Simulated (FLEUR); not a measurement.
# Converging the basis cutoff: AgCl (I4mm, 2 atoms in the cell)

```xyz
2
Lattice="0.0000 2.7611 2.7611 2.7611 0.0000 2.7611 2.7611 2.7611 0.0000" Properties=species:S:1:pos:R:3 pbc="T T T"
Ag     0.0000     0.0000     0.0500
Cl     2.7611     2.7611     2.7611
```

Method: PBE, all-electron FLAPW (FLEUR), scalar-relativistic valence.

Base settings: Kmax = 4.5 1/bohr; GmaxXC = 22.5 1/bohr; xcFunctional = pbe; jspins = 1; l_soc = F; mode = hist; fermiSmearingEnergy = 0.00073499 Htr; mesh (inpgen div1-3) = 3 3 3; inpgen gamma flag = false; Gmax = 22.5 1/bohr.

Moved along: Gmax, GmaxXC.

The second cell is the first with its lattice scaled by 0.98.

The mesh stays at the base's, so the ladder's end is converged at best in this setting alone.

Only quantities that move along the ladder and can be compared are tabulated; the gap is left out on so coarse a mesh.

Core times come from one kind of shared machine, to one figure; runs under 30 s give none.

The starting cell has typed, rounded lattice constants, without a prior relaxation at this level. Its lattice was rescaled by up to half a per cent. One atom was moved a little off its site on purpose. Values depend on the basis (sphere radii, cutoffs, local orbitals), which need not be converged.

| Kmax | free energy less the last step's (meV/atom) | energy of the compressed cell less the first (meV/atom) | largest difference of a force vector from the last step's (eV/Å) | core time / last (rough) |
|---|---|---|---|---|
| 2.66 1/bohr | 644.63 | 32.75 | 0.015 | – |
| 2.85 1/bohr | 317.43 | 57.60 | 0.014 | – |
| 3.02 1/bohr | 162.08 | 25.12 | 0.003 | – |
| 3.18 1/bohr | 72.34 | 55.90 | 0.001 | – |
| 3.34 1/bohr | 41.15 | 36.85 | 0.000 | – |
| 3.49 1/bohr | 22.60 | 40.11 | 0.000 | – |
| 3.76 1/bohr | 8.26 | 35.79 | 0.000 | – |
| 4.02 1/bohr | 2.65 | 36.30 | 0.000 | – |
| 4.27 1/bohr | 0.97 | 36.21 | 0.000 | – |
| 4.5 1/bohr | 0.39 | 36.26 | 0.000 | 0.3 |
| 4.72 1/bohr | 0.20 | 36.22 | 0.000 | 0.4 |
| 4.93 1/bohr | 0.10 | 36.23 | 0.000 | 0.5 |
| 5.23 1/bohr | 0.06 | 36.21 | 0.000 | 0.6 |
| 5.51 1/bohr | 0.04 | 36.21 | 0.000 | 0.7 |
| 5.95 1/bohr | 0.00 | 36.18 | 0.000 | 1 |

Coarsest Kmax that holds the forces within 0.005 eV/Å of the last step, with all finer ones: 3.02 1/bohr; the step before is off by 0.014 eV/Å.

Coarsest Kmax that holds the energy of the compressed cell less the first within 2 meV/atom of the last step, with all finer ones: 3.76 1/bohr; the step before is off by 3.9 meV/atom.

Coarsest Kmax that holds the free energy within 5 meV/atom of the last step, with all finer ones: 4.02 1/bohr; the step before is off by 8.3 meV/atom.

The energy difference between the two cells stays within 1 meV/atom of the last step's from 3.76 1/bohr on, the total only from 4.27 1/bohr on: much of the error is common to both cells and cancels.
